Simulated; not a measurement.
# Quick settings and what they miss: Ni4N (Pm-3m, 5 atoms in the cell)

Self-consistent single point.

```
Ni4N
1.0
    3.62635     0.00000     0.00000
    0.00000     3.62635     0.00000
    0.00000     0.00000     3.62635
Ni N
4 1
Direct
  0.00000   0.00000   0.00000
  0.50000   0.50000   0.00000
  0.00000   0.50000   0.50000
  0.50000   0.00000   0.50000
  0.50000   0.50000   0.50000
```
Moments meant for the start (each program seeds them in its own way; μB, in the order of the atoms Ni Ni Ni Ni N): 2.0 0.0 0.0 0.0 0.0.

Computed with PBEsol, PAW files made with PBE (plane waves).

Base settings: basis.ecutwfc = 420 eV; kpoints.mp_grid.grid = 12 12 12; hamiltonian.xc = pbesol; hamiltonian.pseudopotentials = {kind: paw} (the program's default PAW files); magnetization.spin_polarized = true; scf.occupations.method = methfessel_paxton; scf.occupations.width = 0.1 eV.

Tight run (finer mesh or higher cutoff; not a proven limit): basis.ecutwfc: 420 eV → 590 eV; kpoints.mp_grid.grid: 12 12 12 → 17 17 17; scf.convergence.dr2_threshold: default (1e-07 eV) → 1e-09 eV. It gave Fermi level (on the code's own zero) 17.99 eV; pressure 9.72 GPa; size of the cell's spin moment 1.15 μB.

Quick runs, as changes from the base:
- A: the base itself
- B: basis.ecutwfc: 420 eV → 250 eV; kpoints.mp_grid.grid: 12 12 12 → 3 3 3
- C: basis.ecutwfc: 420 eV → 295 eV; kpoints.mp_grid.grid: 12 12 12 → 4 4 4
- D: basis.ecutwfc: 420 eV → 210 eV; kpoints.mp_grid.grid: 12 12 12 → 4 4 4; scf.occupations.width: 0.1 eV → 0.5 eV; scf.convergence.dr2_threshold: default (1e-07 eV) → 0.0001 eV

Energies are extrapolated to zero smearing width, which holds to low order in the width alone.

The count of work is k-points × plane waves × bands × iterations; it is no time. 

Pressures in the table are the program's without its Pulay estimate, at a fixed set of plane waves; the tight run's value above holds the estimate.

The starting cell comes from a database of computed structures (which also holds hypothetical and non-ambient phases and stackings), without a prior relaxation at this level. Its lattice was rescaled by a random factor within 2.5 % of one. All four Ni atoms can carry moments; only the start given above is shown, and other magnetic orders are not compared. In the base run, with a pressure of about 10 GPa the cell is away from its equilibrium volume at this level.

```csv
run,energy less tight (meV/atom),pressure less tight (GPa),size of the net moment less tight (μB/atom),count of work / tight
A,3.0,-0.08,0.00,0.33
B,2421.8,-243.35,0.10,0.0066
C,395.3,-52.54,0.14,0.016
D,10090.8,-794.34,0.02,0.0099
```

Among the runs at the tight run's level, the energy misses run from 3.0 to 10090.8 meV/atom.

Left out of this page: 2 runs of the series outside the window shown, repeating another row's setting, or not comparable.

Keys are those of the program.
